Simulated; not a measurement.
A computed series for SrO: pressure series

Consider SrO in the rock salt structure (space group Fm-3m, No. 225; a = 5.122 Å).

Cell and atoms are relaxed at each pressure.

Method: PBEsol, PAW, 420 eV (no spin-orbit coupling).

```tsv
variant	band gap	width of the top valence band	lattice parameter a
base	3.20 eV	1.15 eV	5.122 Å
pressure −2 GPa	3.21 eV	___	5.161 Å
pressure −1 GPa	3.20 eV	___	5.141 Å
pressure 0.3 GPa	3.19 eV	1.15 eV	5.117 Å
pressure 0.7 GPa	3.19 eV	1.16 eV	5.110 Å
pressure 1.5 GPa	3.19 eV	1.18 eV	5.096 Å
pressure 3 GPa	___	1.21 eV	5.072 Å
pressure 5 GPa	3.16 eV	1.24 eV	5.041 Å
pressure 7.5 GPa	___	1.29 eV	5.007 Å
pressure 10 GPa	3.11 eV	1.34 eV	4.975 Å
```

**Question.** Fill in the withheld entries from the trend.

**Answer.** 
- pressure −2 GPa, width of the top valence band: 1.10 eV
- pressure −1 GPa, width of the top valence band: 1.13 eV
- pressure 3 GPa, band gap: 3.17 eV
- pressure 7.5 GPa, band gap: 3.14 eV

Load acts through the strain it causes; cell and atoms are relaxed under it. No phonon test of stability was made. No other phases were tried under pressure.
